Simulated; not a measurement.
## YN, response to strain

The reference is YN in the rock salt structure (space group Fm-3m, No. 225; a = 4.856 Å). Axes: x, y, z lie along the cube axes.

Strains are applied to the cell and any free atomic positions relax.

Level of theory: PBEsol (plane waves to 420 eV, PAW, no spin-orbit coupling).

Candidates:
(a) uniaxial strain ε_zz = +2.00 %
(b) uniaxial strain ε_zz = −3.00 %
(c) uniaxial strain ε_zz = +3.00 %
(d) uniaxial strain ε_zz = −0.50 %
(e) uniaxial strain ε_zz = −1.00 %

Notes on the quantities. energy relative to the base: free energy F.

Problem. Order them by energy relative to the base, lowest first.

Solution. (d) uniaxial strain ε_zz = −0.50 % (+0.4 meV/atom), (e) uniaxial strain ε_zz = −1.00 % (+1.6 meV/atom), (a) uniaxial strain ε_zz = +2.00 % (+5.7 meV/atom), (c) uniaxial strain ε_zz = +3.00 % (+12 meV/atom), (b) uniaxial strain ε_zz = −3.00 % (+16 meV/atom)

The mesh was chosen for an insulator and is coarse for the gapless case. Whether these cells are dynamically stable was not tested. All final runs are without spin polarisation.

The program is a code for electronic structure.
